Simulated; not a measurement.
## Hypothetical CdI2 type SiO2 under a change: two layers a cell, second turned by 180° and shifted by a/√3 one way, start P6_3mc

The parent structure is SiO2 in the CdI2 type structure (space group P-3m1, No. 164; a = 2.670 Å, c = 4.509 Å; a hypothetical phase, not in the database extracts checked; layered, stacked along the Cartesian z axis).

The change: the layers are restacked (two layers a cell, second turned by 180° and shifted by a/√3 one way, start P6_3mc; a/√3 is a third of the long diagonal of a hexagonal layer's cell, and shifts in brackets are in units of the in-plane vectors) and relaxed.

The values are results of Kohn–Sham DFT with the PBEsol-D3(BJ) functional, run with PAW and 420 eV plane waves, no spin-orbit coupling, not measurements. k-mesh 14×14×4 (Γ-centred); smearing 0.05 eV (Fermi–Dirac), for the changed cell.

```json
[
 {"quantity": "volume per atom", "base": "9.28 Å³", "changed": "9.25 Å³", "shift": "-0.03 Å³"},
 {"quantity": "density", "base": "3.58 g/cm³", "changed": "3.60 g/cm³", "shift": "+0.012 g/cm³"},
 {"quantity": "shortest interatomic distance", "base": "1.791 Å", "changed": "1.791 Å", "shift": "0.000 Å"},
 {"quantity": "energy relative to the base (σ→0)", "base": "0 meV/atom", "changed": "-1 meV/atom", "shift": "-1 meV/atom"},
 {"quantity": "band gap", "base": "6.28 eV", "changed": "6.28 eV", "shift": "0.00 eV"},
 {"quantity": "gap character (in this cell's own zone, which can be folded)", "base": "–", "changed": "indirect, K–Γ (71 % along) → Γ", "shift": "–"}
]
```

Final structure:

```
CELL_PARAMETERS angstrom
      2.67074     0.00000     0.00000
     -1.33537     2.31293     0.00000
      0.00000     0.00000     8.98321
ATOMIC_POSITIONS crystal
  O  0.66667 0.33333 0.00035
  Si 0.33333 0.66667 0.89889
  O  0.00000 0.00000 0.79752
  O  0.33333 0.66667 0.50035
  Si 0.66667 0.33333 0.39889
  O  0.00000 0.00000 0.29752
```

Stability against distortions was not tested. k-point labels follow each cell's own Brillouin zone.
